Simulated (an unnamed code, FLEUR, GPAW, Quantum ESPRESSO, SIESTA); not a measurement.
**One structure in several programs: BaB2Rh2 (I4/mmm, 5 atoms in the cell)**

Self-consistent single point, at a second geometry (lattice scaled by 0.98). First geometry:

```
CELL_PARAMETERS angstrom
     -1.98441     1.98441     5.82040
      1.98441    -1.98441     5.82040
      1.98441     1.98441    -5.82040
ATOMIC_POSITIONS crystal
  Ba 0.00000 0.00000 0.00000
  B  0.68320 0.68320 0.00000
  B  0.31680 0.31680 0.00000
  Rh 0.75000 0.25000 0.50000
  Rh 0.25000 0.75000 0.50000
```

Shared settings, as the unnamed code writes them: kpoints.mp_grid.grid = 9 9 9; scf.occupations.method = gaussian; scf.occupations.width = 0.0073 Ry. Potentials and cutoffs stand in the table.

```tsv
code	model	ΔF from the first geometry (meV/atom)	pressure (GPa)	largest force (eV/Å)	cutoff
unnamed code	LDA (PW92), PAW files made with PBE	-51.4	-4.00	0.062	default
Quantum ESPRESSO	LDA (PZ), GBRV 1.5 ultrasoft (LDA) pseudopotentials	-48.2	-4.12	0.031	40 Ry
FLEUR	LDA (Perdew-Zunger), all-electron FLAPW (FLEUR), scalar-relativistic valence	–	–	0.024	Kmax 4.5 1/bohr
SIESTA	LDA PW92, numerical atomic orbitals DZP, PseudoDojo LDA standard norm-conserving potentials (rewritten from UPF to PSML)	-24.4	0.58	0.501	grid 400 Ry
GPAW	LDA (Perdew-Wang 92), GPAW PAW datasets LDA (gpaw-data 1.0.1)	-47.8	–	0.048	900 eV
```

For Quantum ESPRESSO (by 0.7 GPa) the energy change implies a higher mean pressure, against the two pressures, than for the other programs: a sign of finite-basis (Pulay) stress.

A dash marks a value that a program does not give, or that is left out as unsure.

On the unnamed code's run: spin polarisation is off.

The spread over the programs that give each value: ΔF from the first geometry within 27.0 meV/atom; pressure within 4.70 GPa; largest force within 0.477 eV/Å.

SIESTA uses small atom-centred bases, whose incompleteness enters pressures, forces and empty levels differently from a plane-wave cutoff. FLEUR treats all electrons, but the usual bases taken here (sphere radii, linearisation, local orbitals, empty states) were not tested for convergence, so the values are no reference for the others. The unnamed code's pressure is given at a fixed set of plane waves, as the other plane-wave codes print theirs; with its correction for the finite basis it is -3.92 GPa. The pressure of GPAW is left out: its cutoff lies under the one at which its stress was checked. The same LDA comes in different parametrisations, which differ slightly. In the pressure, SIESTA (by 4.64) lies more than 1 GPa from the median of the plane-wave programs. In the force vectors, SIESTA (by 0.550) lies more than 0.08 eV/Å from the median of the plane-wave programs.

The starting cell comes from a database of computed structures (which also holds hypothetical and non-ambient phases and stackings), without a prior relaxation at this level. Its lattice was rescaled by a random factor within 2.5 % of one. For this run, on top of that: lattice scaled by 0.98.

Keys are those of the unnamed code.
